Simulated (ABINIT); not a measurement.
# Variants of one calculation on Zn2Ag (P6_3/mmc, 12 atoms in the cell)

```
CELL_PARAMETERS angstrom
      5.09117     0.00000     0.00000
     -2.54559     4.40909     0.00000
      0.00000     0.00000     8.04275
ATOMIC_POSITIONS crystal
  Zn 0.00000 0.00000 0.00000
  Zn 0.00000 0.00000 0.50000
  Zn 0.17164 0.34327 0.75000
  Zn 0.82837 0.65673 0.25000
  Zn 0.82837 0.17164 0.25000
  Zn 0.17164 0.82837 0.75000
  Zn 0.65673 0.82837 0.75000
  Zn 0.34327 0.17164 0.25000
  Ag 0.33333 0.66667 0.06178
  Ag 0.66667 0.33333 0.93822
  Ag 0.66667 0.33333 0.56178
  Ag 0.33333 0.66667 0.43822
```

Base run A: LDA (PW92), PAW (JTH v2.0 LDA PAW) in ABINIT, self-consistent single point.

Its settings: pseudos = [Zn.LDA_PW-JTH.xml, Ag.LDA_PW-JTH.xml]; ecut = 30 Ha; pawecutdg = 60 Ha; pawxcdev = 0; occopt = 3; tsmear = 0.00367493 Ha; ngkpt = 4 4 3; nshiftk = 1; shiftk = 0 0 0; potentials = JTH v2.0 LDA PAW; nband = 87; kptopt = 1; nstep = 50; tolvrs = 1e-11.

The starting cell comes from a database of computed structures (which also holds hypothetical and non-ambient phases and stackings), without a prior relaxation at this level. Its lattice was rescaled by a random factor within 2.5 % of one. In the base run, with a pressure of about -7 GPa the cell is away from its equilibrium volume at this level.

ΔF is the free energy per atom less that of run A. 

Runs B, C sample the zone with one or two k-points, far too few for so small a cell.

| run | ngkpt | ΔF (meV/atom) | pressure (GPa) | largest force (eV/Å) | k-points |
|---|---|---|---|---|---|
| A | 4 4 3 | 0.00 | -6.52 | 0.137 | 8 |
| B | 1 1 1 | 1320.9 | -2.13 | 0.841 | 1 |
| C | 2 2 1 | 37.4 | -8.68 | 0.429 | 2 |

Run C against A: The free energy goes up by 37.4 meV/atom, the pressure goes from -6.52 to -8.68 GPa and the largest force goes from 0.137 to 0.429 eV/Å.

Run B against A: The free energy rises by 1.32 eV/atom, the pressure goes from -6.52 to -2.13 GPa and the largest force goes from 0.137 to 0.841 eV/Å.
